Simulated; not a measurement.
## O on the 1x1 (101) surface of anatase TiO2 (cut with top plane O), one in a 2x1 cell, started at the site 'top O'

The numbers are results of r2SCAN, at the PBE geometry and the start's symmetry (plane waves to 500 eV, PAW), not measurements.

Slab: 37 atoms, 9.4 Å thick at the start under the adsorbate (thin: gaps and levels are the slab's own); k 3x4x1, smearing 0.01 eV, dipole-corrected; single point; no symmetry held, on the structure that PBE left; spin-polarised, no spin-orbit, no U, no dispersion correction. The starting moment vanished. The program's check for a lower electronic state was not made.

```yaml
energy of the end state, in which the adsorbate paired with a surface O atom, against ½ O2(g) at the same level: 0.91 eV
gap_of_the_slab_on_its_k_mesh: 1.99 eV
highest_filled_level_below_the_top_vacuum_level: 7.44 eV
change_of_the_step_from_the_bottom_to_the_top_vacuum_level_against_the_clean_slab: 0.57 eV
height of the binding atom over the mean of the host atoms within 0.3 Å of the top one: 51.2 pm
magnetic_moment_of_the_cell: 0.00 μB
note: the adsorbate left its starting site by 0.7 Å
```

A negative adsorption energy means that the adsorbate is more stable on the surface than in its reference.
